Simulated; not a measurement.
Polymorphs of MgO, PBEsol, rigid bands; geometry: cell and atoms relaxed with PBEsol.
- Fm-3m, primitive cell of 2: a = b = c = 2.980 Å, α = β = γ = 60.00°
- R-3m, primitive cell of 16: a = b = c = 19.8661 Å, α = β = γ = 8.57°

```tsv
Space group	volume per atom (Å³)	band gap	electron conductivity mass	hole conductivity mass	Seebeck coefficient, n-type 1e19 cm⁻³
Fm-3m	9.4	4.62 eV	0.35 mₑ	…	-171 μV/K
R-3m	9.4	4.01 eV	0.44 mₑ	…	-184 μV/K
```

Question: Some entries are withheld; supply them.

Answer: 
- Fm-3m, hole conductivity mass: 2.3 mₑ
- R-3m, hole conductivity mass: 2.5 mₑ

Masses are for dilute carriers at 300 K, harmonic means over directions unless an axis is named. Seebeck coefficients are for the stated density at 300 K, with one relaxation time for all states and whether or not that doping can be reached. Spin-orbit coupling is left out.

MgO (R-3m) is not the form stable at room temperature and pressure; it is a metastable, high-pressure, high- or low-temperature or hypothetical form.
